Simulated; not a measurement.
Base system: AgCl in the rock salt structure (space group Fm-3m, No. 225; a = 5.611 Å). Axes: x, y, z lie along the cube axes.

Method: Kohn–Sham DFT with the PBE functional, run with PAW and 420 eV plane waves, spin-orbit coupling left out.

For the base:

- Band gap = 0.92 eV
- Electron mass = 0.27 mₑ (at Γ)

Perturbation: tensor shear ε_xy = +1.43 % (engineering shear γ = 0.0286), atoms relaxed at fixed cell.

Question: How does this affect the energy relative to the base, band gap, stress and electron mass?

Answer: The energy grows by 0.4 meV/atom; the band gap drops by 0.025 eV (0.92 eV → 0.90 eV); the stress (xx, yy, zz, yz, xz, xy; compression positive) is (0.00, 0.00, -0.01, 0.00, 0.00, -0.18) GPa; the electron mass is still 0.27 mₑ (at Γ).

The cells carry an imposed strain or load. Effective masses come from finite differences of ±0.01 Å⁻¹. Stability against distortions was not tested.
